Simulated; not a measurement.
Consider this model of liquid or glassy (it is in mid-quench) Si₆₄. The frame is taken from the quench, at a set temperature of 1377 K (mean kinetic temperature of the ramp that ends there 1423 K), run with the CHGNet potential and a short-range wall. The volume is set by the preparation, not predicted. It is a model cell: composition and starting density were chosen by hand, and all elements were melted together. Levels lie close to the Fermi energy in this frame, and no moments were tried. The stretch lasted under a few ps.

```yaml
crystal:
  lattice:
    - [10.83112, 0.00000, 0.00000]
    - [0.00000, 10.83112, 0.00000]
    - [0.00000, 0.00000, 10.83112]
  atoms:
    - { symbol: Si, position: [0.51621, 0.01537, 0.39646] }
    - { symbol: Si, position: [0.79129, 0.68395, 0.95497] }
    - { symbol: Si, position: [0.74477, 0.87904, 0.86562] }
    - { symbol: Si, position: [0.40526, 0.96165, 0.74138] }
    - { symbol: Si, position: [0.18852, 0.96225, 0.04968] }
    - { symbol: Si, position: [0.83565, 0.14236, 0.95451] }
    - { symbol: Si, position: [0.74611, 0.19337, 0.17422] }
    - { symbol: Si, position: [0.68146, 0.31045, 0.61047] }
    - { symbol: Si, position: [0.66659, 0.93786, 0.26900] }
    - { symbol: Si, position: [0.20653, 0.51714, 0.24466] }
    - { symbol: Si, position: [0.37418, 0.53519, 0.95471] }
    - { symbol: Si, position: [0.58724, 0.99578, 0.60139] }
    - { symbol: Si, position: [0.17106, 0.10764, 0.33145] }
    - { symbol: Si, position: [0.65841, 0.95263, 0.03424] }
    - { symbol: Si, position: [0.53914, 0.25935, 0.44299] }
    - { symbol: Si, position: [0.41215, 0.92811, 0.01730] }
    - { symbol: Si, position: [0.44891, 0.52964, 0.64063] }
    - { symbol: Si, position: [0.15487, 0.73176, 0.93595] }
    - { symbol: Si, position: [0.19549, 0.22331, 0.52489] }
    - { symbol: Si, position: [0.22738, 0.25184, 0.15363] }
    - { symbol: Si, position: [0.69993, 0.81782, 0.54400] }
    - { symbol: Si, position: [0.74448, 0.33977, 0.37258] }
    - { symbol: Si, position: [0.18476, 0.86738, 0.74053] }
    - { symbol: Si, position: [0.80834, 0.51171, 0.80082] }
    - { symbol: Si, position: [0.00924, 0.20158, 0.11257] }
    - { symbol: Si, position: [0.48441, 0.33171, 0.12433] }
    - { symbol: Si, position: [0.64924, 0.71174, 0.35521] }
    - { symbol: Si, position: [0.09922, 0.55976, 0.58306] }
    - { symbol: Si, position: [0.01963, 0.35376, 0.44756] }
    - { symbol: Si, position: [0.45365, 0.64255, 0.32791] }
    - { symbol: Si, position: [0.38714, 0.40582, 0.34050] }
    - { symbol: Si, position: [0.35825, 0.80489, 0.19369] }
    - { symbol: Si, position: [0.39428, 0.12972, 0.90577] }
    - { symbol: Si, position: [0.45124, 0.78882, 0.47327] }
    - { symbol: Si, position: [0.04293, 0.26825, 0.69600] }
    - { symbol: Si, position: [0.25305, 0.00879, 0.58552] }
    - { symbol: Si, position: [0.98965, 0.64393, 0.77970] }
    - { symbol: Si, position: [0.33507, 0.95088, 0.37453] }
    - { symbol: Si, position: [0.13824, 0.12564, 0.93843] }
    - { symbol: Si, position: [0.57791, 0.52769, 0.80990] }
    - { symbol: Si, position: [0.97292, 0.66087, 0.03133] }
    - { symbol: Si, position: [0.87053, 0.21650, 0.50883] }
    - { symbol: Si, position: [0.40165, 0.34327, 0.59227] }
    - { symbol: Si, position: [0.05207, 0.36248, 0.23216] }
    - { symbol: Si, position: [0.22265, 0.79024, 0.51805] }
    - { symbol: Si, position: [0.92426, 0.73801, 0.57566] }
    - { symbol: Si, position: [0.66278, 0.66009, 0.14882] }
    - { symbol: Si, position: [0.85765, 0.84972, 0.07560] }
    - { symbol: Si, position: [0.95846, 0.40762, 0.04380] }
    - { symbol: Si, position: [0.54952, 0.80451, 0.75220] }
    - { symbol: Si, position: [0.42799, 0.32257, 0.82624] }
    - { symbol: Si, position: [0.88149, 0.69689, 0.35872] }
    - { symbol: Si, position: [0.88970, 0.01791, 0.53733] }
    - { symbol: Si, position: [0.67504, 0.31440, 0.84047] }
    - { symbol: Si, position: [0.06913, 0.79879, 0.15125] }
    - { symbol: Si, position: [0.03473, 0.56319, 0.37276] }
    - { symbol: Si, position: [0.49260, 0.71331, 0.00550] }
    - { symbol: Si, position: [0.97534, 0.86779, 0.75188] }
    - { symbol: Si, position: [0.73412, 0.40876, 0.13557] }
    - { symbol: Si, position: [0.06903, 0.07293, 0.73173] }
    - { symbol: Si, position: [0.04524, 0.84848, 0.36950] }
    - { symbol: Si, position: [0.58929, 0.17240, 0.00089] }
    - { symbol: Si, position: [0.17780, 0.45632, 0.01499] }
    - { symbol: Si, position: [0.20574, 0.45184, 0.75070] }
```

These are PBE, scalar-relativistic without spin-orbit coupling (plane waves to 420 eV, PAW) values and carry that method's errors. Sampling: one k-point at (1/4, 1/4, 1/4); Fermi-Dirac width 0.1 eV; no spin polarisation. One k-point is coarse where levels lie close to the Fermi energy, as here: forces can move by some tenths of an eV/Å on a denser mesh.

Task: What static pressure (without the ions' kinetic part) does the frame have on this sampling and cutoff?

Result: -0.87 GPa

Task: Predict the force on each atom.

Result: 
```csv
atom,Fx,Fy,Fz
Si1,2.34,2.51,0.84
Si2,-2.66,-1.22,-1.07
Si3,0.85,-0.22,-1.99
Si4,-0.50,0.87,0.44
Si5,0.41,-2.06,0.88
Si6,-0.01,0.09,0.16
Si7,0.07,-0.80,0.25
Si8,0.54,-0.32,0.25
Si9,0.93,-0.51,-0.80
Si10,0.95,0.21,-0.45
Si11,0.57,-0.91,-0.38
Si12,0.49,0.86,0.21
Si13,0.12,-0.43,-0.62
Si14,-1.44,1.32,1.72
Si15,0.45,-0.88,-0.60
Si16,0.01,-0.18,0.28
Si17,-0.23,2.60,-0.09
Si18,0.90,-0.09,-0.57
Si19,0.52,0.75,0.39
Si20,1.41,-0.30,-0.33
Si21,0.24,-0.09,0.71
Si22,-0.51,0.01,-0.41
Si23,1.56,-0.67,0.36
Si24,-0.38,-0.01,0.19
Si25,-0.94,-2.22,-1.30
Si26,-0.24,0.58,-0.04
Si27,1.49,1.09,0.05
Si28,0.23,0.41,0.50
Si29,0.55,-0.13,0.38
Si30,-1.35,-2.20,-1.10
Si31,0.33,0.86,-0.66
Si32,-0.17,-0.25,0.41
Si33,-1.23,-1.25,0.16
Si34,-0.30,-0.29,2.03
Si35,-0.08,2.60,-0.93
Si36,0.01,1.03,-0.13
Si37,0.26,-0.99,-0.08
Si38,-3.76,-0.21,-1.46
Si39,0.49,1.20,-0.19
Si40,0.02,0.38,0.63
Si41,1.84,-2.54,0.53
Si42,-1.16,2.10,0.35
Si43,-1.51,-2.50,-0.37
Si44,-0.12,0.88,1.49
Si45,-0.30,-0.44,0.15
Si46,-0.40,0.09,-0.06
Si47,0.33,-0.66,-1.63
Si48,0.29,1.12,1.08
Si49,-1.34,1.24,-0.57
Si50,0.89,-0.86,-0.16
Si51,0.16,1.54,-0.62
Si52,-0.96,0.84,-0.08
Si53,0.54,-2.82,0.38
Si54,0.04,-0.34,-0.31
Si55,1.20,1.58,0.94
Si56,0.75,-0.49,0.17
Si57,0.13,0.00,0.02
Si58,-2.34,0.57,-0.10
Si59,-0.14,1.17,0.27
Si60,-0.10,-2.10,-0.32
Si61,-0.15,0.62,0.57
Si62,0.03,-0.19,0.34
Si63,0.23,0.17,0.16
Si64,0.12,-0.13,0.12
```
(forces in eV/Å)
